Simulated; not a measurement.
Levels about the gap of amorphous Ge20S40 (60 atoms in a cell of 1590 Å³, 2.86 g/cm³; zone centre alone, so wide bands show as single levels with stretches between that a denser mesh fills), at the geometry that PBE-D3(BJ) relaxed, where it gives 0.0 GPa on a denser mesh. The participation number counts the atoms over which a state spreads; weights are charges in smoothed Voronoi cells. The levels come from a single point, so bond lengths are those of that geometry. Method of the levels: PBE-D3(BJ), scalar-relativistic without spin-orbit coupling. Sampling: the zone centre alone; Fermi-Dirac width 0.05 eV; no spin polarisation.

It comes from a melt-quench run on a machine-learned potential (CHGNet), relaxed afterwards by DFT. The hot cell started wider than the set density and was brought back towards it in steps. It is the lowest in DFT energy of 4 quenches. It is a model cell: composition and starting density were chosen by hand, and all elements were melted together. The geometry includes D3(BJ) dispersion. Its density started from a set value of 2.83 and ended at 2.86 g/cm³. The simulated quench (nominally 43 K/ps over its main leg) is rapid and tends to freeze in more defects than a deposited or slowly cooled glass has. Values belong to this one cell and scatter from quench to quench. Volume and shape were free in the relaxation.

```tsv
E - E(highest filled), eV	filling	participation number	largest on	weight S	weight Ge
-0.82	filled	12.4	S, 2 neighbours	0.91	0.09
-0.70	filled	11.7	S, 2 neighbours	0.85	0.15
-0.68	filled	19.7	S, 2 neighbours	0.77	0.23
-0.62	filled	16.7	S, 2 neighbours	0.80	0.20
-0.48	filled	12.2	S, 2 neighbours	0.88	0.12
-0.28	filled	12.1	S, 2 neighbours	0.86	0.14
0.00	filled	11.3	Ge, 3 neighbours	0.73	0.27
0.85	empty	15.3	Ge, 4 neighbours	0.68	0.32
0.97	empty	13.2	Ge, 4 neighbours	0.72	0.28
1.17	empty	27.5	S, 3 neighbours	0.71	0.29
1.24	empty	21.7	S, 2 neighbours	0.72	0.28
1.40	empty	24.0	Ge, 4 neighbours	0.69	0.31
1.49	empty	25.8	S, 2 neighbours	0.68	0.32
1.60	empty	17.4	S, 2 neighbours	0.75	0.25
```

Most localised among these is the filled level at +0.00 eV. It still spreads over about 11 atoms, mostly S by total weight, but its largest single share is on a Ge atom, which has 3 neighbours (S 2.38 Å, S 2.42 Å, S 2.43 Å).
